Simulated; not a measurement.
Reference: CsPbCl₃ (Pm-3m), PBEsol with spin-orbit coupling, rigid bands (plane waves, PAW); axes and stresses refer to this cell.

```
CsPbCl3
1.0
    5.61822     0.00000     0.00000
    0.00000     5.61822     0.00000
    0.00000     0.00000     5.61822
Cs Pb Cl
1 1 3
Direct
  0.00000   0.00000   0.00000
  0.50000   0.50000   0.50000
  0.00000   0.50000   0.50000
  0.50000   0.00000   0.50000
  0.50000   0.50000   0.00000
```

Seebeck coefficient, p-type 1e19 cm⁻³: 89 μV/K
electron conductivity mass: 0.164 mₑ
Seebeck coefficient, n-type 1e19 cm⁻³: -97 μV/K

| Change | Seebeck coefficient, p-type 1e19 cm⁻³ | electron conductivity mass | Seebeck coefficient, n-type 1e19 cm⁻³ |
|---|---|---|---|
| biaxial stress xx = yy = 2 GPa (compression positive) | 73 μV/K | ___ | -83 μV/K |
| hydrostatic pressure -2 GPa | 120 μV/K | 0.22 mₑ | -122 μV/K |
| hydrostatic pressure 10 GPa | 212 μV/K | 0.41 mₑ | ___ |
| hydrostatic pressure 2 GPa | 66 μV/K | ___ | -76 μV/K |
| uniaxial stress zz = -1 GPa (compression positive) | 93 μV/K | ___ | -101 μV/K |
| uniaxial stress zz = -2 GPa (compression positive) | 99 μV/K | 0.185 mₑ | -106 μV/K |

Question: Complete the blanks.

Answer: 
- biaxial stress xx = yy = 2 GPa (compression positive), electron conductivity mass: 0.129 mₑ
- hydrostatic pressure 10 GPa, Seebeck coefficient, n-type 1e19 cm⁻³: -295 μV/K
- hydrostatic pressure 2 GPa, electron conductivity mass: 0.111 mₑ
- uniaxial stress zz = -1 GPa (compression positive), electron conductivity mass: 0.174 mₑ

Masses are for dilute carriers at 300 K, harmonic means over directions unless an axis is named. Seebeck coefficients are for the stated density at 300 K, with one relaxation time for all states and whether or not that doping can be reached. Stresses and pressures are the targets of the relaxation.  The structure type is held under load, also where the real crystal would transform.

CsPbCl3 (Pm-3m): a high-temperature phase held by its symmetry. PBEsol with spin-orbit coupling makes its gap far too small (0.62 eV unloaded), and so its masses too light. The computed gap shrinks to 0.29 eV at 2 GPa, but is 0.65 eV at 10 GPa: in between it closes and reopens with inverted band edges. The heavy mass and large Seebeck coefficients at 10 GPa belong to these inverted bands and shouldn't be expected of the real material, whose gap is much wider.
